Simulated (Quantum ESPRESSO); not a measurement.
Worked example: self-consistent single point of CoGa (P1, 2 atoms in the cell) in Quantum ESPRESSO.

Method: PBE-D3(BJ) with three-body term, GBRV 1.5 ultrasoft (PBE) pseudopotentials (plane waves; Quantum ESPRESSO).

```
CoGa
1.0
    2.88000     0.00000     0.00000
    0.00000     2.88000     0.00000
    0.00000     0.00000     2.88000
Ga Co
1 1
Cartesian
  1.43739   1.46594   1.40146
  0.00261  -0.02594   0.03854
```

Reference input (self-consistent single point, DFT, PBE, plane waves, GBRV 1.5 ultrasoft (PBE) pseudopotentials): ecutwfc = 50 Ry; ecutrho = 400 Ry; occupations = smearing; smearing = gaussian; degauss = 0.0073499 Ry; potentials = {Ga: ga_pbe_v1.4.uspp.F.UPF, Co: co_pbe_v1.2.uspp.F.UPF}; K_POINTS = automatic 9 9 9 1 1 1; conv_thr = 1e-10 Ry. This run's input differs from it in these lines:

```diff
@@ -17,2 +17,5 @@
  degauss = 0.0073499
+ vdw_corr = 'grimme-d3'
+ dftd3_version = 4
+ dftd3_threebody = .true.
 /
```

Log, with long lists cut:

```
     Self-consistent Calculation

     iteration #  1     ecut=    50.00 Ry     beta= 0.70

---- Real-time Memory Report at c_bands before calling an iterative solver
           180 MiB given to the printing process from OS
           144 MiB allocation reported by mallinfo(arena+hblkhd)
------------------

     total energy              =    -705.41597631 Ry
     estimated scf accuracy    <      14.31256865 Ry

     iteration #  2     ecut=    50.00 Ry     beta= 0.70

---- Real-time Memory Report at c_bands before calling an iterative solver
           244 MiB given to the printing process from OS
   [... lines left out ...]

---- Real-time Memory Report at c_bands before calling an iterative solver
           247 MiB given to the printing process from OS
           153 MiB allocation reported by mallinfo(arena+hblkhd)
------------------

     total energy              =    -713.92295784 Ry
     estimated scf accuracy    <          4.2E-09 Ry

     iteration # 12     ecut=    50.00 Ry     beta= 0.70

---- Real-time Memory Report at c_bands before calling an iterative solver
           247 MiB given to the printing process from OS
           153 MiB allocation reported by mallinfo(arena+hblkhd)
------------------
     End of self-consistent calculation

     the Fermi energy is    17.9263 ev

!    total energy              =    -713.92295784 Ry
     estimated scf accuracy    <          7.1E-11 Ry
     smearing contrib. (-TS)   =      -0.00046893 Ry
     internal energy E=F+TS    =    -713.92248891 Ry

     DFT-D3 Dispersion         =      -0.05702147 Ry

     convergence has been achieved in  12 iterations

     Forces acting on atoms (cartesian axes, Ry/au):

     atom    1 type  1   force =     0.00129901   -0.01274897    0.01865259
     atom    2 type  2   force =    -0.00129901    0.01274897   -0.01865259

     Total force =     0.032004     Total SCF correction =     0.000009

     DFT-D3 dispersion Force =     0.000058

          total   stress  (Ry/bohr**3)                   (kbar)     P=      -44.99
  -0.00029130  -0.00000343   0.00000502          -42.85       -0.50        0.74
  -0.00000343  -0.00030506  -0.00004925           -0.50      -44.88       -7.24
   0.00000502  -0.00004925  -0.00032113            0.74       -7.24      -47.24

   JOB DONE.
```

The run converged in 12 iterations. Against the reference run the pressure goes from 0.37 to -4.50 GPa and the largest force moves little (0.583 to 0.582 eV/Å).

The starting cell has typed, rounded lattice constants, without a prior relaxation at this level. Its atoms were displaced at random from the sites of space group no. 221. Spin polarisation is off. With a pressure of about -4 GPa the cell is away from its equilibrium volume at this level.

Cost on one core of a shared machine: roughly 90 s.
